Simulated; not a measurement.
Consider CsPbCl₃ in the cubic perovskite structure (space group Pm-3m, No. 221).

```
CsPbCl3
1.0
    5.73560     0.00000     0.00000
    0.00000     5.73560     0.00000
    0.00000     0.00000     5.73560
Cs Pb Cl
1 1 3
Direct
  0.00000   0.00000   0.00000
  0.50000   0.50000   0.50000
  0.00000   0.50000   0.50000
  0.50000   0.50000   0.00000
  0.50000   0.00000   0.50000
```

Cartesian axes are those of the cell as printed.

Levels (PAW): PBE (420 eV, without spin-orbit coupling); PBE+SOC (420 eV, spin-orbit coupling included).

Its gap is 2.21 eV with PBE and 0.98 eV with PBE+SOC.

One thing is altered: strain tensor (xx, yy, zz, yz, xz, xy) = (−0.97, −0.41, −1.55, +0.35, −1.01, −0.22) %; the atoms relax in the strained cell.

With PBE the gap becomes 2.06 eV.

### Question
If the PBE+SOC correction stayed the same, what would the PBE+SOC gap be, and what does the PBE+SOC run give?

### Answer
A rigid correction of -1.23 eV gives 0.83 eV. The PBE+SOC run gives 0.87 eV, so the correction itself changes by +0.04 eV.

Single points use the geometry relaxed with PBE. The spin-orbit shifts are approximate. With Pb present, leaving out spin-orbit coupling can change the band edges. Stability against distortions was not tested. Many cubic perovskites are stable only at high temperature; tilts and polar distortions were not tested. This is not the structure that CsPbCl3 has at room temperature and ambient pressure.
